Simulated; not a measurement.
Starting structure for Sc on the 1x1 (0001) surface of hcp Ru, one in a 2x2 cell, started at the site 'bridge Ru-Ru (span 2.7 Å)'.

```xyz
17
Lattice="5.4428 0.0000 0.0000 -2.7214 4.7136 0.0000 0.0000 0.0000 25.5000" Properties=species:S:1:pos:R:3 pbc="T T T"
Ru     1.3607     0.7856     9.5965
Ru     0.0000     3.1424     9.5965
Ru     4.0821     0.7856     9.5965
Ru     2.7214     3.1424     9.5965
Ru     0.0000     1.5712    11.6704
Ru    -1.3607     3.9280    11.6704
Ru     2.7214     1.5712    11.6704
Ru     1.3607     3.9280    11.6704
Ru     1.3607     0.7856    13.8296
Ru     0.0000     3.1424    13.8296
Ru     4.0821     0.7856    13.8296
Ru     2.7214     3.1424    13.8296
Ru     0.0000     1.5712    15.9035
Ru    -1.3607     3.9280    15.9035
Ru     2.7214     1.5712    15.9035
Ru     1.3607     3.9280    15.9035
Sc     0.6804     0.3928    18.8435
```

All values below come from PBE (plane waves to 420 eV, PAW).

Set-up: 17 atoms, 6.3 Å thick at the start under the adsorbate (thin: gaps and levels are the slab's own); mesh 6x6x1; 0.1 eV smearing; dipole correction on; 8 atoms held, the rest relaxed; held to the start's symmetry, so lower structures may exist; no spin, no spin-orbit, no U, no dispersion correction. Held atoms (counted from 1): 1, 2, 3, 4, 5, 6, 7, 8.

Question: Which atoms move most when this structure relaxes, how far, and what energy is gained?

Answer: the energy falls by 2.33 eV. At the end it is bonded to 3 Ru, in a hollow site. In PBE it is, or lies within 0.03 eV of, the lowest of the starts that converged. Moves over a fifth of the largest (Å, atoms counted from 1):

```csv
atom,Δx,Δy,Δz
Sc17,0.67,0.39,-0.97
```

Path of the relaxation:

```tsv
step	E − E_final (eV)	largest force component (eV/Å)
1	2.325	2.599
2	1.695	2.862
4	0.542	2.103
5	0.235	0.722
6	0.109	0.154
7	0.069	0.157
9	0.003	0.045
10	0.000	0.009
```
